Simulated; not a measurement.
Step 5 of the relaxation of Si vacancy + 1 H in alpha quartz, charge −1: positions (Å) and forces (eV/Å). Computed with PBE, PAW (plane waves to 420 eV). Γ-point k-points, no spin polarisation. The relaxation began from the geometry relaxed at the charge before, with small random moves. Other starts of this defect can end lower.

```
243
Lattice="15.0634 0.0000 0.0000 -7.5317 13.0453 0.0000 0.0000 0.0000 16.5285" Properties=species:S:1:pos:R:3:forces:R:3 pbc="T T T"
Si     2.3971     0.0387     3.6519   -0.0346   -0.0097    0.0215
Si     1.3514     2.2415     0.0709   -0.0567    0.0058    0.1134
O     -1.2704     3.2475     3.1556    0.0414    0.0595    0.0209
O      0.5838     1.7177     1.3848    0.0493    0.0240   -0.1710
O      1.4525     1.1396     4.3680    0.0129    0.0158    0.0414
O      0.7997     3.6952     4.8131    0.0270    0.0010   -0.0130
O      3.3767     0.7061     2.5356   -0.0154    0.0170   -0.0400
O      2.8806     2.5378     0.5964    0.0356   -0.0099   -0.0344
Si    -1.2087     2.0691     7.3293   -0.0024    0.0081   -0.0063
Si     2.3835     0.0049     9.1754   -0.0021    0.0026   -0.0018
Si     1.2878     2.3023     5.4857   -0.0163    0.0192   -0.0208
O     -1.0695     3.2358     8.4610    0.0026   -0.0111    0.0077
O      0.2234     1.7998     6.6164    0.0095   -0.0107    0.0123
O      1.4423     1.1111     9.9014   -0.0004   -0.0083    0.0008
O      0.8293     3.6569    10.2998    0.0044    0.0076    0.0044
O      3.3219     0.7075     8.0481    0.0011    0.0048   -0.0133
O      2.7204     2.5780     6.2211   -0.0028   -0.0045    0.0036
Si    -1.1965     2.0822    12.8696    0.0017    0.0078    0.0075
Si     2.3772     0.0162    14.6986    0.0056    0.0204    0.0004
Si     1.3100     2.2822    11.0240   -0.0046   -0.0016    0.0070
O     -1.0562     3.2632    13.9737   -0.0079   -0.0192    0.0197
O      0.2353     1.8057    12.1470    0.0058   -0.0029   -0.0036
O      1.4270     1.1314    15.3853    0.0074   -0.0298    0.0278
O      0.7846     3.6114    15.9102    0.0199   -0.0200    0.0074
O      3.3302     0.6907    13.5575    0.0050   -0.0230   -0.0137
O      2.7449     2.5616    11.7371    0.0088   -0.0012   -0.0103
Si    -3.7104     6.4471     1.8501    0.0150   -0.0153    0.0068
Si    -0.1958     4.3401     3.6657   -0.0523   -0.0813   -0.0798
Si    -1.1975     6.6277     0.0085    0.0053    0.0064    0.0136
O     -3.5862     7.6090     2.9872   -0.0015    0.0023    0.0035
O     -2.2735     6.1942     1.1448   -0.0140   -0.0085   -0.0131
O     -0.9817     5.6103     4.3524   -0.0406   -0.0076    0.0369
O     -1.7228     8.0899     4.8603    0.0093    0.0194    0.0093
O      0.7659     4.9866     2.4949    0.0164   -0.0045    0.0382
O      0.2394     6.9135     0.7122    0.0133    0.0187   -0.0259
Si    -3.7002     6.4321     7.3432    0.0081   -0.0200   -0.0055
Si    -0.1224     4.3459     9.1701   -0.0100   -0.0055   -0.0073
Si    -1.1916     6.6985     5.5210    0.0263    0.0053   -0.0198
O     -3.5658     7.5911     8.4801   -0.0052    0.0066    0.0171
O     -2.2737     6.1616     6.6187   -0.0034    0.0137    0.0129
O     -1.0856     5.4438     9.8848    0.0020    0.0073    0.0023
O     -1.6560     7.9914    10.3191   -0.0112   -0.0009    0.0033
O      0.8126     5.0595     8.0445    0.0144    0.0008    0.0048
O      0.2152     6.9967     6.2851   -0.0102   -0.0008   -0.0108
Si    -3.7176     6.4066    12.8637    0.0006   -0.0048   -0.0003
Si    -0.1070     4.3224    14.7612   -0.0044    0.0225    0.0063
Si    -1.2021     6.5970    11.0269   -0.0094   -0.0225    0.0061
O     -3.5869     7.5923    13.9720   -0.0082   -0.0001   -0.0034
O     -2.2885     6.1337    12.1433    0.0046    0.0050   -0.0077
O     -1.0725     5.4569    15.4164   -0.0045   -0.0092   -0.0031
O     -1.6793     8.0018    15.8044    0.0048    0.0060    0.0127
O      0.8876     5.0298    13.6679   -0.0286   -0.0190   -0.0336
O      0.2281     6.8173    11.7602    0.0250    0.0291   -0.0159
Si    -6.2174    10.7847     1.8400   -0.0124    0.0161    0.0085
Si    -2.6471     8.7356     3.6861   -0.0084   -0.0054   -0.0058
Si    -3.7148    10.9778    -0.0075    0.0009   -0.0095    0.0085
O     -6.0669    11.9380     2.9738    0.0184    0.0040   -0.0314
O     -4.7849    10.5025     1.1204   -0.0002   -0.0116   -0.0024
O     -3.6171     9.8586     4.3513    0.0117   -0.0018    0.0008
O     -4.1997    12.4002     4.8104    0.0301    0.0008   -0.0160
O     -1.6880     9.4082     2.5545    0.0007   -0.0073   -0.0060
O     -2.2747    11.2444     0.6984    0.0035    0.0047   -0.0088
Si    -6.2398    10.7904     7.3313    0.0091    0.0031   -0.0069
Si    -2.6102     8.6908     9.1971    0.0115    0.0036   -0.0025
Si    -3.7303    11.0090     5.4984   -0.0178   -0.0063    0.0080
O     -6.1122    11.9486     8.4702    0.0047    0.0044    0.0069
O     -4.7992    10.5222     6.6289   -0.0062    0.0001    0.0080
O     -3.5654     9.7920     9.9143   -0.0128   -0.0089   -0.0101
O     -4.1929    12.3433    10.2893   -0.0076   -0.0046    0.0040
O     -1.6740     9.3954     8.0695   -0.0037    0.0009   -0.0003
O     -2.2913    11.2424     6.2204    0.0026    0.0078    0.0046
Si    -6.2275    10.7796    12.8611    0.0046   -0.0079   -0.0086
Si    -2.6304     8.6976    14.6855    0.0132   -0.0133   -0.0018
Si    -3.7132    10.9747    11.0215    0.0033    0.0049    0.0079
O     -6.0973    11.9405    13.9887   -0.0050    0.0051    0.0010
O     -4.7939    10.5049    12.1432    0.0118    0.0095    0.0095
O     -3.5821     9.8100    15.3912   -0.0066    0.0119    0.0025
O     -4.1966    12.3588    15.8153   -0.0042    0.0024   -0.0063
O     -1.6881     9.3946    13.5524   -0.0049   -0.0014   -0.0008
O     -2.2820    11.2648    11.7352    0.0021   -0.0053   -0.0062
Si     3.8608     2.0797     1.8080   -0.0166   -0.0014    0.0293
Si     7.4213     0.0083     3.6676    0.0102   -0.0166   -0.0134
Si     6.3774     2.2707     0.0159   -0.0179   -0.0025   -0.0097
O      3.9470     3.2575     2.9357   -0.0013   -0.0088    0.0054
O      5.3418     1.8099     1.1811    0.0221   -0.0183    0.0227
O      6.4672     1.1088     4.3887   -0.0053   -0.0007    0.0030
O      5.8330     3.6549     4.7988   -0.0007    0.0046   -0.0010
O      8.3765     0.7034     2.5540   -0.0167    0.0223   -0.0017
O      7.8383     2.5226     0.6767    0.0123    0.0306   -0.0082
Si     3.7972     2.0900     7.3340   -0.0090   -0.0069    0.0007
Si     7.4261     0.0034     9.1643    0.0027    0.0065   -0.0058
Si     6.3192     2.2775     5.5094   -0.0022    0.0067    0.0046
O      3.9406     3.2506     8.4706    0.0039    0.0005    0.0124
O      5.2331     1.8066     6.6270    0.0046   -0.0006    0.0013
O      6.4666     1.1163     9.8610    0.0037   -0.0059    0.0018
O      5.8393     3.6533    10.3126    0.0022   -0.0027    0.0052
O      8.3803     0.6864     8.0390   -0.0055    0.0018   -0.0132
O      7.7435     2.5602     6.2368    0.0061   -0.0080   -0.0137
Si     3.8247     2.0670    12.8540   -0.0108    0.0109    0.0011
Si     7.4193     0.0048    14.6961    0.0004   -0.0136    0.0091
Si     6.3283     2.2659    11.0063    0.0091   -0.0095   -0.0180
O      3.9893     3.2258    13.9817   -0.0036    0.0038   -0.0014
O      5.2487     1.7761    12.1209    0.0021    0.0053    0.0139
O      6.4587     1.1053    15.4061    0.0001    0.0103   -0.0098
O      5.8783     3.6507    15.8404    0.0006   -0.0145    0.0054
O      8.3637     0.7057    13.5711   -0.0085   -0.0012   -0.0095
O      7.7660     2.5294    11.7148   -0.0116    0.0228    0.0142
Si     1.2858     6.3744     1.8425   -0.0253   -0.0368    0.0194
Si     4.8969     4.3518     3.6629   -0.0032    0.0082   -0.0122
Si     3.8094     6.6022     0.0128   -0.0108   -0.0039    0.0057
O      1.4356     7.5197     2.9984    0.0067    0.0249   -0.0100
O      2.7313     6.1204     1.1306    0.0083    0.0221   -0.0022
O      3.9430     5.4625     4.3707    0.0080   -0.0080   -0.0030
O      3.3494     8.0162     4.7889    0.0047    0.0040    0.0022
O      5.8637     5.0510     2.5550    0.0029   -0.0036    0.0071
O      5.2433     6.8925     0.7234    0.0022   -0.0083   -0.0109
Si     1.3056     6.4477     7.3562   -0.0024   -0.0044    0.0091
Si     4.8946     4.3533     9.1859   -0.0048   -0.0004   -0.0060
Si     3.8114     6.6283     5.4966   -0.0120    0.0119   -0.0033
O      1.4839     7.5788     8.5128   -0.0050    0.0070    0.0031
O      2.7247     6.1646     6.6163    0.0026   -0.0047    0.0016
O      3.9456     5.4662     9.8967    0.0020    0.0051    0.0001
O      3.3499     8.0156    10.3539    0.0160    0.0014    0.0010
O      5.8455     5.0512     8.0644    0.0033   -0.0097   -0.0062
O      5.2456     6.8896     6.2169   -0.0012   -0.0037    0.0031
Si     1.3161     6.3897    12.8938    0.0041   -0.0028    0.0064
Si     4.9256     4.3335    14.7117    0.0008    0.0054    0.0088
Si     3.8193     6.6185    11.0418   -0.0031   -0.0100   -0.0048
O      1.4344     7.6073    13.9672   -0.0050   -0.0091    0.0087
O      2.7471     6.1285    12.1627   -0.0024    0.0109    0.0140
O      3.9616     5.4370    15.4131    0.0088    0.0048   -0.0090
O      3.3295     7.9766    15.8172   -0.0063    0.0045    0.0037
O      5.8748     5.0355    13.5884   -0.0135   -0.0039   -0.0072
O      5.2571     6.8782    11.7499   -0.0005    0.0133    0.0030
Si    -1.2023    10.7800     1.8314   -0.0061    0.0014    0.0000
Si     2.3804     8.6698     3.6511   -0.0143   -0.0181   -0.0100
Si     1.3153    10.9742     0.0057    0.0054    0.0014   -0.0070
O     -1.0698    11.9558     2.9478   -0.0002    0.0005    0.0096
O      0.2314    10.4947     1.1223    0.0094    0.0124    0.0116
O      1.4316     9.7897     4.3553    0.0057    0.0003    0.0027
O      0.8225    12.3385     4.7945   -0.0007   -0.0077    0.0064
O      3.2930     9.3436     2.4845    0.0150    0.0027    0.0152
O      2.7445    11.2596     0.7159   -0.0048   -0.0202   -0.0012
Si    -1.2056    10.7667     7.3341    0.0034    0.0016   -0.0163
Si     2.4267     8.7040     9.2023   -0.0011   -0.0028    0.0026
Si     1.3016    10.9506     5.4892   -0.0131    0.0014   -0.0047
O     -1.0561    11.9377     8.4564   -0.0052   -0.0038    0.0068
O      0.2153    10.4760     6.6061    0.0119    0.0005    0.0147
O      1.4622     9.8197     9.8860   -0.0117   -0.0039   -0.0088
O      0.8325    12.3604    10.3048   -0.0089   -0.0027    0.0114
O      3.3829     9.3896     8.0761   -0.0013   -0.0009   -0.0006
O      2.7227    11.2099     6.2283    0.0028    0.0045   -0.0042
Si    -1.2020    10.7775    12.8520   -0.0048   -0.0026    0.0041
Si     2.3946     8.6945    14.6969    0.0100    0.0017    0.0094
Si     1.3153    10.9809    11.0167    0.0028   -0.0027    0.0055
O     -1.0604    11.9383    13.9816   -0.0010    0.0128    0.0030
O      0.2277    10.5013    12.1292    0.0111    0.0019   -0.0063
O      1.4470     9.8058    15.4072   -0.0046    0.0048   -0.0030
O      0.8303    12.3503    15.8197   -0.0099    0.0032    0.0041
O      3.3483     9.3948    13.5775   -0.0016   -0.0072   -0.0038
O      2.7448    11.2470    11.7395    0.0030    0.0025    0.0011
Si     8.8931     2.0731     1.8394    0.0009   -0.0299    0.0006
Si    12.4532     0.0090     3.5590    0.0237    0.0767   -0.0280
Si    11.4225     2.2680     0.0483    0.0554   -0.0337    0.0454
O      8.9654     3.2574     2.9581    0.0043   -0.0080   -0.0025
O     10.3404     1.7849     1.1800   -0.0191    0.0207    0.0314
O     11.5141     1.1358     4.2881   -0.0416   -0.0640    0.0157
O     10.8597     3.6697     4.8068   -0.0108    0.0044    0.0212
O     13.3476     0.5418     2.3234   -0.0036   -0.0296    0.0549
O     12.9119     2.5270     0.6245   -0.0750   -0.0088   -0.0215
Si     8.8632     2.0571     7.3062    0.0077   -0.0072   -0.0060
Si    12.4307     0.0033     9.1788    0.0021    0.0089    0.0033
Si    11.3639     2.2598     5.4425    0.0234    0.0201   -0.0392
O      9.0377     3.2163     8.4370   -0.0403   -0.0038    0.0182
O     10.2561     1.7475     6.5370    0.0183    0.0192    0.0265
O     11.4818     1.1122     9.8962    0.0026   -0.0014   -0.0049
O     10.8820     3.6608    10.3172   -0.0052    0.0004   -0.0051
O     13.3875     0.6910     8.0595   -0.0016    0.0018    0.0001
O     12.7565     2.5380     6.2332   -0.0005   -0.0111   -0.0062
Si     8.8402     2.0864    12.8581    0.0109    0.0044   -0.0094
Si    12.4272     0.0142    14.7096    0.0390    0.0164    0.0253
Si    11.3592     2.2786    11.0268    0.0075   -0.0026    0.0049
O      8.9475     3.2730    13.9638    0.0125   -0.0165    0.0092
O     10.2799     1.8144    12.1532   -0.0093   -0.0026   -0.0051
O     11.4525     1.1024    15.4096   -0.0091   -0.0074   -0.0423
O     10.8009     3.6198    15.8664    0.1046    0.0502   -0.0454
O     13.3746     0.7063    13.5741   -0.0171    0.0065   -0.0133
O     12.7948     2.5495    11.7333    0.0074    0.0045   -0.0036
Si     6.3336     6.4314     1.8402    0.0004    0.0113    0.0063
Si     9.9255     4.3585     3.6717    0.0189   -0.0054   -0.0031
Si     8.8490     6.6398     0.0035    0.0095    0.0070    0.0008
O      6.4635     7.6024     2.9633   -0.0052   -0.0078    0.0023
O      7.7681     6.1632     1.1248   -0.0088    0.0035   -0.0109
O      8.9677     5.4639     4.3912   -0.0147    0.0082   -0.0185
O      8.3521     8.0126     4.8078   -0.0045    0.0063    0.0197
O     10.8559     5.0734     2.5494   -0.0095    0.0033   -0.0041
O     10.2815     6.9196     0.7162   -0.0044    0.0168    0.0047
Si     6.3226     6.4279     7.3446   -0.0052    0.0140   -0.0051
Si     9.9456     4.3408     9.1728    0.0277   -0.0003    0.0043
Si     8.8381     6.6312     5.5134    0.0038   -0.0005    0.0038
O      6.4449     7.6031     8.4651    0.0086   -0.0085    0.0110
O      7.7612     6.1594     6.6417    0.0017   -0.0082    0.0022
O      8.9648     5.4298     9.8818    0.0052    0.0054   -0.0155
O      8.3669     7.9818    10.2846    0.0086    0.0061    0.0019
O     10.8960     5.0539     8.0641   -0.0109    0.0012   -0.0118
O     10.2679     6.9076     6.2370    0.0021    0.0042   -0.0097
Si     6.3417     6.4146    12.8708    0.0048   -0.0138    0.0037
Si     9.9230     4.3414    14.7161   -0.0742   -0.0133    0.0106
Si     8.8409     6.6030    11.0062   -0.0057   -0.0021   -0.0030
O      6.4755     7.5842    13.9925   -0.0075    0.0014    0.0004
O      7.7644     6.1411    12.1349    0.0079    0.0142   -0.0003
O      8.9801     5.4861    15.3920   -0.0072   -0.0188    0.0132
O      8.3655     8.0256    15.8321    0.0045   -0.0198   -0.0162
O     10.8835     5.0294    13.5893    0.0163    0.0136    0.0132
O     10.2734     6.8690    11.7259   -0.0136   -0.0117    0.0097
Si     3.8050    10.7582     1.8503    0.0078   -0.0052   -0.0097
Si     7.4135     8.7136     3.6750   -0.0030    0.0001   -0.0102
Si     6.3210    10.9804     0.0158    0.0274    0.0242   -0.0353
O      3.9053    11.8570     3.0405   -0.0248    0.0032   -0.0080
O      5.2404    10.4910     1.1300   -0.0017    0.0190    0.0257
O      6.4545     9.8223     4.3740    0.0123    0.0000   -0.0042
O      5.8446    12.3933     4.7646    0.0439   -0.0122   -0.0486
O      8.3681     9.4021     2.5537    0.0155   -0.0131   -0.0080
O      7.7677    11.2353     0.7106   -0.0060   -0.0135    0.0198
Si     3.8232    10.7759     7.3411    0.0053    0.0053   -0.0117
Si     7.4126     8.6988     9.1756   -0.0009   -0.0023    0.0011
Si     6.3228    11.0176     5.4746   -0.0353    0.0221    0.0110
O      3.9358    11.9503     8.4654   -0.0050   -0.0104    0.0099
O      5.2558    10.5415     6.6159    0.0024   -0.0100    0.0050
O      6.4646     9.7965     9.9077   -0.0034    0.0024    0.0006
O      5.8380    12.3436    10.3069    0.0000   -0.0049   -0.0009
O      8.3455     9.4084     8.0465   -0.0027   -0.0008   -0.0082
O      7.7591    11.2686     6.2007   -0.0055   -0.0063    0.0117
Si     3.8222    10.7791    12.8698    0.0035    0.0018    0.0022
Si     7.4113     8.7082    14.7043    0.0094    0.0105    0.0015
Si     6.3287    10.9725    11.0254    0.0052    0.0023   -0.0023
O      3.9445    11.9488    13.9871   -0.0015    0.0036   -0.0073
O      5.2576    10.5037    12.1561   -0.0048   -0.0091   -0.0094
O      6.4517     9.8054    15.4133   -0.0088   -0.0136    0.0060
O      5.8620    12.3414    15.7977   -0.0434   -0.0200    0.0250
O      8.3500     9.3968    13.5628   -0.0051    0.0104    0.0055
O      7.7668    11.2537    11.7273   -0.0062    0.0023    0.0058
H     -0.3873     1.5823     1.5008   -0.0215    0.0100    0.0385
```

The cell's energy here lies 1.31 eV above the relaxed end, reached after 36 steps.
